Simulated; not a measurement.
## Convergence test for a sheet of CdI₂ (3 atoms in the cell)

```
CdI2
1.0
    4.26968     0.00000     0.00000
   -2.13484     3.69765     0.00000
    0.00000     0.00000    17.44736
Cd I
1 2
Direct
  0.00000   0.00000   0.50000
  0.33333   0.66667   0.59879
  0.66667   0.33333   0.40121
```

Level of theory: LDA (PW92), default PAW files made with PBE (plane waves).

The starting cell was generated: these elements placed on a structure prototype, without a prior relaxation; it need not be a known phase or ordering of this composition. Its lattice was rescaled in the plane by a random factor within 2.5 % of one. Spin-orbit coupling is off.

Held fixed: kpoints.mp_grid.grid = 6 6 1; hamiltonian.xc = lda; hamiltonian.pseudopotentials = {kind: paw} (the program's default PAW files); scf.occupations.method = cold; scf.occupations.width = 0.1 eV.

ΔF is the free energy per atom less that of the last row (28.0).

The series runs over vacuum between outermost atoms (Å) = 3.0; 4.0; 5.0; 6.0; 8.0; 10.0; 12.0; 14.0; 15.0; 18.0; 22.0; 28.0.

From which setting on does the energy stay within 0.5 meV/atom of the last one?

From vacuum between outermost atoms (Å) = 8.0 on; the one before it is off by 1.00 meV/atom.

```csv
vacuum between outermost atoms (Å),ΔF (meV/atom),largest force (eV/Å),gap on the mesh (eV),plane waves,iterations
3.0,-86.2,0.391,1.917,1959,7
4.0,-30.6,0.314,2.270,2299,7
5.0,-3.2,0.391,2.345,2615,7
6.0,1.00,0.411,2.319,2905,7
8.0,0.26,0.411,2.309,3513,7
10.0,0.03,0.410,2.309,4143,7
12.0,0.00,0.410,2.309,4761,7
14.0,0.00,0.410,2.309,5369,7
15.0,0.00,0.410,2.309,5659,7
18.0,0.00,0.410,2.309,6629,6
22.0,0.00,0.410,2.309,7831,7
28.0,0.00,0.410,2.309,9675,7
```

Gaps are taken between levels on the mesh.

Keys are those of the program.
